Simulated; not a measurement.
# Point defects in BN

Consider an 8-atom supercell of BN in the h-BN type structure (space group P6_3/mmc, No. 194; layered, stacked along the Cartesian z axis) at its relaxed geometry.

```
CELL_PARAMETERS angstrom
      3.74977    -2.16493     0.00000
      1.24992     2.16493     0.00000
      0.00000     0.00000     6.41293
ATOMIC_POSITIONS crystal
  B  0.83333 0.50000 0.25000
  B  0.33333 0.00000 0.25000
  B  0.16667 0.50000 0.75000
  B  0.66667 0.00000 0.75000
  N  0.83333 0.50000 0.75000
  N  0.33333 0.00000 0.75000
  N  0.16667 0.50000 0.25000
  N  0.66667 0.00000 0.25000
```

One neutral defect a cell, atoms relaxed at fixed cell.

The values are results of an electronic-structure code, PBEsol-D3(BJ), PAW, cutoff 420 eV, no spin-orbit coupling, earlier PAW set, not measurements.

| case | pressure | largest displacement of a host atom from its site in the perfect cell |
|---|---|---|
| perfect supercell | 0.0 GPa | – |
| H interstitial (started 2.16 Å from the nearest host atom) | 4.7 GPa | 0.69 Å |
| B interstitial (started 2.16 Å from the nearest host atom) | 7.7 GPa | 0.36 Å |
| B on a N site (antisite) | 5.4 GPa | 1.38 Å |
| N vacancy, symmetric start | -13.5 GPa | 0.09 Å |

Displacements are counted after taking out a common shift of the atoms. With the H interstitial and the antisite, they are mostly whole layers sliding over each other, not local distortion: 0.69 Å is counted from midway between the two layers, 1.38 Å from the other layer, so the two slides are about equally large. Other magnetic states of the defects were not ruled out. The cell is small, so the values are those of an ordered compound at a high defect concentration; dilute-limit values will differ. A case with no gap was solved on a k-mesh chosen for an insulator, which is coarse for it. Defects with a symmetric start kept the site's symmetry and may sit on a saddle; the others started slightly shaken. Starting moments died away, wholly or in part, for H interstitial (started 2.16 Å from the nearest host atom), B interstitial (started 2.16 Å from the nearest host atom), B on a N site (antisite) and N vacancy; another magnetic solution may exist. The D3 term's C6 switches between coordination references near this geometry, which can add small steps to energies.
